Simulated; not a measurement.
## Unnamed-code run on MnO (Fm-3m, 2 atoms in the cell): self-consistent single point

Level of theory: PBE+U, PAW files (plane waves; the unnamed code).

Input as run:

Unnamed-code input:
```yaml
# MnO
crystal:
  lattice:
    - [0.00000000, 2.27772900, 2.27772900]
    - [2.27772900, 0.00000000, 2.27772900]
    - [2.27772900, 2.27772900, 0.00000000]
  atoms:
    - { symbol: Mn, position: [0.00000000, 0.00000000, 0.00000000], spin: 4.0 }
    - { symbol: O, position: [0.50000000, 0.50000000, 0.50000000] }
basis:
  ecutwfc: 420.0
kpoints:
  mp_grid: { grid: [12, 12, 12] }
hamiltonian:
  xc: pbe
  pseudopotentials: { paw: { folder: ./paw }, kind: paw }
  hubbard:
    sites:
      - { species: Mn, l: d, u_eff: 3.9 }
    projectors: ortho-atomic
magnetization:
  spin_polarized: true
scf:
  occupations: { method: cold, width: 0.2 }
output:
  forces: true
  eigenvalues: true
  stress: true
```

Log, with long lists cut:

```
WARN dft: RAYON_NUM_THREADS=1 ignored (pool sized by the plan → 1); use --threads N
Pseudopotentials: kind: paw
Pseudopotential: Mn, paw, valence charge 15
Pseudopotential: O, paw, valence charge 6
Crystal: 2 atoms, lattice volume = 23.634 Å³
Basis set: ecut = 420 eV, 459 PW (Γ), exchange–correlation on 48×48×48 points (8 copies of the dense FFT grid, shifted against one another)
Bands: 17, of which v1, the nominal top of the filled ones, is band 11 counted from 1 (10 counted from 0)
Symmetry: 48 space group operations
Space group: Fm-3m (ITA 225), of the structure as read, at distance tolerance 2.9e-5 Å
Magnetic group: BNS 225.116 (UNI 1618), of the structure as read, at distance tolerance 2.9e-5 Å
k-points: 72 of 1728
Initial density: superposition of atomic densities (chi_scale 0.1, normalization cell, long waves kept (reshape's long-wave potential 0.00 eV rms))
Starting moments: Σ|m| = 4 μB on 1 of 2 sites
Initial wavefunctions: pseudopotential atomic-orbital guess
Eigensolver: davidson
Functional: x = pbe(κ = 0.804, μ = 0.2195149727645171), c = pbe(β = 0.06672455060314922)
SCF iter   1: F=—  HF=-4466.701873 eV  |F-HF|=—  |Δ(HF+E_count)|=         —  Δρ=1.54e-1 (↑1.54e-1 ↓7.67e-2)  dr2=7.87e0  dr2_m=1.10e0  M=4.776 μB ∫|m|=4.776 μB  β_m=1.00  ethr=3.10e-3  ⟨swp⟩=4.0  Hψ=9981  notcnv=0
all-band conjugate gradients solve this SCF's bands
preconditioner: auto → none
SCF iter   2: F=—  HF=-4465.512167 eV  |F-HF|=—  |Δ(HF+E_count)|=    1.19e0  Δρ=6.39e-2 (↑6.39e-2 ↓1.68e-2)  dr2=8.78e-1  dr2_m=2.49e-1  M=5.000 μB ∫|m|=5.000 μB  β_m=1.00  ethr=3.10e-3  ⟨swp⟩=2.1  Hψ=5679  notcnv=0  defer=194
SCF iter   3: F=—  HF=-4465.399900 eV  |F-HF|=—  |Δ(HF+E_count)|=   1.12e-1  Δρ=1.85e-2 (↑1.85e-2 ↓1.07e-2)  dr2=1.74e-1  dr2_m=7.28e-3  M=5.000 μB ∫|m|=5.000 μB  β_m=1.00  ethr=3.10e-3  ⟨swp⟩=2.4  Hψ=4080  notcnv=0  defer=193
SCF iter   4: F=—  HF=-4465.451675 eV  |F-HF|=—  |Δ(HF+E_count)|=         —  Δρ=7.48e-3 (↑7.48e-3 ↓4.17e-3)  dr2=1.18e-2  dr2_m=1.93e-3  M=5.000 μB ∫|m|=5.000 μB  β_m=1.00  ethr=8.29e-4  ⟨swp⟩=2.4  Hψ=3547  notcnv=0  defer=193
Mixer restart at iter 4: flushing history
SCF iter   5: F=—  HF=-4465.502708 eV  |F-HF|=—  |Δ(HF+E_count)|=   5.10e-2  Δρ=4.21e-3 (↑4.21e-3 ↓3.57e-3)  dr2=5.36e-3  dr2_m=5.38e-4  M=5.000 μB ∫|m|=5.000 μB  β_m=0.30  ethr=5.61e-5  ⟨swp⟩=2.1  Hψ=4483  notcnv=0  defer=193
Mixer restart at iter 5: flushing history
spin-set hold released at iteration 5 (site moments contracting)
SCF iter   6: F=—  HF=-4465.528463 eV  |F-HF|=—  |Δ(HF+E_count)|=   2.58e-2  Δρ=3.06e-3 (↑3.06e-3 ↓2.55e-3)  dr2=2.44e-3  dr2_m=4.86e-4  M=5.000 μB ∫|m|=5.000 μB  β_m=0.65  ethr=2.55e-5  ⟨swp⟩=2.2  Hψ=3149  notcnv=0  defer=193
SCF iter   7: F=—  HF=-4465.557959 eV  |F-HF|=—  |Δ(HF+E_count)|=   2.95e-2  Δρ=1.95e-3 (↑1.31e-3 ↓1.95e-3)  dr2=1.95e-3  dr2_m=8.94e-5  M=5.000 μB ∫|m|=5.000 μB  β_m=0.63  ethr=1.16e-5  ⟨swp⟩=2.0  Hψ=4148  notcnv=0  defer=193
SCF iter   8: F=—  HF=-4465.557842 eV  |F-HF|=—  |Δ(HF+E_count)|=   1.17e-4  Δρ=1.60e-3 (↑1.60e-3 ↓8.81e-4)  dr2=1.13e-3  dr2_m=4.02e-5  M=5.000 μB ∫|m|=5.000 μB  β_m=0.55  ethr=9.29e-6  ⟨swp⟩=2.6  Hψ=3462  notcnv=0  defer=193
SCF iter   9: F=—  HF=-4465.557563 eV  |F-HF|=—  |Δ(HF+E_count)|=   2.80e-4  Δρ=4.53e-4 (↑4.53e-4 ↓1.68e-4)  dr2=2.36e-5  dr2_m=1.62e-5  M=5.000 μB ∫|m|=5.000 μB  β_m=0.51  ethr=5.38e-6  ⟨swp⟩=2.0  Hψ=2667  notcnv=0  defer=193
SCF iter  10: F=—  HF=-4465.557550 eV  |F-HF|=—  |Δ(HF+E_count)|=   1.29e-5  Δρ=1.34e-4 (↑1.34e-4 ↓1.09e-4)  dr2=5.51e-7  dr2_m=3.03e-6  M=5.000 μB ∫|m|=5.000 μB  β_m=0.75  ethr=1.12e-7  ⟨swp⟩=2.0  Hψ=3575  notcnv=0  defer=193
SCF iter  11: F=—  HF=-4465.555338 eV  |F-HF|=—  |Δ(HF+E_count)|=         —  Δρ=8.96e-5 (↑8.96e-5 ↓4.44e-5)  dr2=5.04e-7  dr2_m=9.49e-7  M=5.000 μB ∫|m|=5.000 μB  β_m=0.75  ethr=2.62e-9  ⟨swp⟩=2.0  Hψ=3480  notcnv=0  defer=193
Mixer restart at iter 11: flushing history
iteration 11: the input's own smearing fills from here on; a Gaussian of 0.2 eV has filled iterations ahead of it
SCF iter  12: F=—  HF=-4465.555339 eV  |F-HF|=—  |Δ(HF+E_count)|=   7.17e-7  S|Δr|=    0.00e0  Δρ=7.56e-5 (↑2.31e-5 ↓7.56e-5)  dr2=1.62e-6  dr2_m=2.46e-7  M=5.000 μB ∫|m|=5.000 μB  β_m=0.68  ethr=2.40e-9  ⟨swp⟩=2.0  Hψ=3555  notcnv=0  defer=193
SCF iter  13: F=—  HF=-4465.555339 eV  |F-HF|=—  |Δ(HF+E_count)|=   1.88e-7  S|Δr|=    0.00e0  Δρ=4.93e-5 (↑4.93e-5 ↓7.15e-6)  dr2=6.20e-7  dr2_m=9.89e-8  M=5.000 μB ∫|m|=5.000 μB  β_m=0.61  ethr=2.40e-9  ⟨swp⟩=2.0  Hψ=3464  notcnv=0  defer=193
SCF iter  14: F=—  HF=-4465.555339 eV  |F-HF|=—  |Δ(HF+E_count)|=   7.71e-8  S|Δr|=    0.00e0  Δρ=2.21e-5 (↑2.21e-5 ↓3.82e-6)  dr2=1.02e-7  dr2_m=2.63e-8  M=5.000 μB ∫|m|=5.000 μB  β_m=0.56  ethr=2.40e-9  ⟨swp⟩=1.5  Hψ=2491  notcnv=0  defer=193
SCF iter  15: F=-4465.555339 eV  HF=-4465.555339 eV  |F-HF|=4.35e-9  |Δ(HF+E_count)|=   1.56e-8  S|Δr|=    0.00e0  Δρ=5.26e-6 (↑5.26e-6 ↓8.41e-7)  dr2=5.12e-9  dr2_m=1.67e-9  M=5.000 μB ∫|m|=5.000 μB  ethr=4.76e-10  ⟨swp⟩=5.4  Hψ=8424  notcnv=0
SCF 1 converged in 15 iterations: F = -4465.555339 eV  dr2 = 5.12e-9
the last iteration of the SCF fills more bands at one k-point than at another: 13 at σ=↑ k=1 and 14 at σ=↑ k=0 …
Stability not checked (fill_not_monotonic)
SCF converged after 15 iterations
Magnetization: 5.0000 μB (13.0000 up, 8.0000 down)
Absolute magnetization: 5.0000 μB (∫|ρ↑−ρ↓|, with the PAW one-centre terms)
Spin contamination: 0.0090 ħ² per cell (⟨S²⟩ above its minimum at these occupations)
Per-site moments (μB) at R_I (Å): [(4.335661943524207, 0.9395632125), (0.15458202719102032, 0.9395632125)]
Free energy (F): -4465.555339 eV
Harris-Foulkes:  -4465.555339 eV  (|F-HF|=4.35e-9)
Internal energy: -4465.560514 eV  (E = F + TS)
E sigma→0 (E₀):  -4465.557064 eV
Entropy (-TS):   0.005175 eV (2.587 meV/atom)
Fermi energy:    11.307443 eV
--- Per-component energies (eV) ---
  E_band       = -282.724803
  E_kinetic    = 478.785552
  E_local      = -2538.315402  (includes V_loc(G=0)·N_el)
  E_nonlocal   = 522.438708
  E_hartree    = 945.970521
  E_xc         = -177.498753
  E_vxc        = -226.491925  (∫ρ·V_xc dr)
  E_hubbard    = 0.481344  (on-site DFT+U / exact-exchange correction)
  E_vhub       = -9.252334  (the Hubbard potential's part of the band-sum identity)
  E_paw        = -1496.125552  (= ΣΔE_a)
  E_vpaw       = -401.830552  (= ΣTr[D̂ρ^β])
  E_aug_tail   = 0.000883  (compensation charges beyond the density's cutoff)
  E_ewald      = -2201.297815
  E_smearing   = 0.005175  (= −TS)
  E_closure    = 0.000000  (closes the sum)
  Σ components = -4465.555339   (vs F -4465.555339, Δ=0.00e0)
--- Forces (eV/Å), atoms counted from 1 ---
  atom   1  Mn    -0.00000000     0.00000000     0.00000000
  atom   2  O      0.00000000    -0.00000000    -0.00000000
  max |Σ_I F_I| component: 1.54e-29 eV/Å
--- Stress (GPa, compression-positive) ---
       -1.841553      -0.000000      -0.000000
        0.000000      -1.841553       0.000000
       -0.000000       0.000000      -1.841553
  P = ⅓ Tr σ = -1.8416 GPa (-18.416 kbar)
  The stress holds the Pulay correction. Without it, at fixed plane waves, as pw.x and ABINIT print it: P = -2.1993 GPa
--- Band table (eV; the first three rows and the last of 144) ---
  k-point 0 ↑: bands = ["-69.9036", "-38.6407", "-38.6407", "-38.6407", "-7.3267", "6.7039", "6.7039", "6.7039", "7.1752", "7.1752", "8.9501", "8.9501", "8.9501", "11.2544", "25.7256", "27.6359", "27.6359"]
  k-point 1 ↑: bands = ["-69.9034", "-38.6438", "-38.6411", "-38.6411", "-7.2734", "6.5776", "6.6914", "6.6914", "6.9953", "6.9953", "8.5649", "9.2157", "9.2157", "11.8247", "24.7986", "27.3684", "27.3684"]
  k-point 2 ↑: bands = ["-69.9026", "-38.6521", "-38.6422", "-38.6422", "-7.1240", "6.0953", "6.3797", "6.3797", "6.9646", "6.9646", "8.1471", "9.7631", "9.7631", "12.8971", "23.1259", "26.4786", "26.4786"]
  k-point 71 ↓: bands = ["-64.8423", "-33.7082", "-33.7082", "-33.6935", "-6.0222", "7.0829", "7.0829", "7.6010", "15.0732", "15.0732", "15.6265", "16.2059", "16.2626", "20.4381", "21.4368", "21.4368", "23.9209"]
Occupation matrices written to occupation_matrices
```

The run converged in 15 iterations.

The starting cell comes from a database of computed structures (which also holds hypothetical and non-ambient phases and stackings), without a prior relaxation at this level. Its lattice was rescaled by a random factor within 2.5 % of one. With one magnetic atom in the cell only a parallel order is possible, so this is ferromagnetic MnO, whose bands slightly overlap at the Fermi level here. The ground state of MnO is an antiferromagnetic insulator, which needs a larger cell. With U or open f shells several self-consistent states can exist. The unnamed code's pressure includes its estimate of the finite-basis (Pulay) stress.

These are the values that this program gave, and no reference: magnets with a U can end in a higher state.
